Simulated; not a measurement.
## Lattice constant a of diamond and zinc-blende semiconductors: r2SCAN against PBEsol

unnamed code (plane waves, PAW); cells keep the symmetry of their structure type. The program is a plane-wave DFT code; potentials: the later of its two PAW sets. Static lattice, each level relaxed to under 0.1 GPa.

Here x stands for PBEsol a and y for r2SCAN less PBEsol.

| solid | PBEsol a (Å) | r2SCAN less PBEsol (Å) |
|---|---|---|
| C | 3.554 | 0.007 |
| BN | 3.606 | 0.004 |
| GaN | 4.498 | 0.000 |
| ZnS | 5.357 | 0.032 |
| BeTe | 5.604 | 0.053 |
| GaAs | 5.659 | ? |

### Question
Using a straight line, estimate the missing y at x = 5.659 from the other rows, showing the fit.

### Answer
With u = x - 4.5, the rows have u = -0.9460, -0.8940, -0.0020, 0.8570, 1.1040. Means: u 0.023800, y 0.0192. About the means, the sum of products is 0.073453 and the sum of squares of u is 3.6446; the slope is their ratio. Least squares gives y = 0.0187 + 0.02015·u. Residuals (row less fit): 0.0074, 0.0033, -0.0187, -0.0040, 0.0121; standard error 0.0138 (degrees of freedom: 3). The slope is 0.0202 with a standard error of 0.0072. At the withheld row, u = 1.1590, so y = 0.0187 + 0.02015 × 1.1590 = 0.0421 Å. The calculation gives 0.008 Å, 0.0341 Å below the prediction (64.3 % of the range of y in the table). The row lies outside the fitted rows, so this is an extrapolation. From the scatter of the fitted rows alone, a prediction at this place has a standard error of 0.0172 Å, so the miss is 2.0 times that.

GaN is here a metastable form; wurtzite is the usual one. The rows are a random draw from the solids of this series computed here; series whose standard error about the line passes 12 to 30 % of the range of y, or with no trend, aren't shown in this form.
